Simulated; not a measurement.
Take Pb in the fcc (Cu type) structure (space group Fm-3m, No. 225; a = 5.0400 Å; relaxed with 0.1 eV smearing) as the base. Axes: x, y, z lie along the cube axes.

Level of theory: PBE (PAW, no spin-orbit coupling).

Base values:

| Item | Result |
|---|---|
| Pressure | 0.0 GPa |
| Shortest interatomic distance | 3.564 Å |

The change: tensile biaxial strain of 1.99 % in the plane normal to [110], as in epitaxy on a mismatched substrate; the out-of-plane cell vector and the atoms relax.

What does the calculation give for the pressure after the change?

The pressure (mean of the normal stresses, compression positive) goes from zero to -0.7 GPa.

What does the calculation give for the shortest interatomic distance after the change?

The shortest interatomic distance drops by 0.067 Å (3.564 Å → 3.497 Å).

How does this affect the energy relative to the base?

The energy grows by 4.3 meV/atom.

A biaxial case was relaxed in a doubled cell and then solved in the primitive one. No phonon test of stability was made.
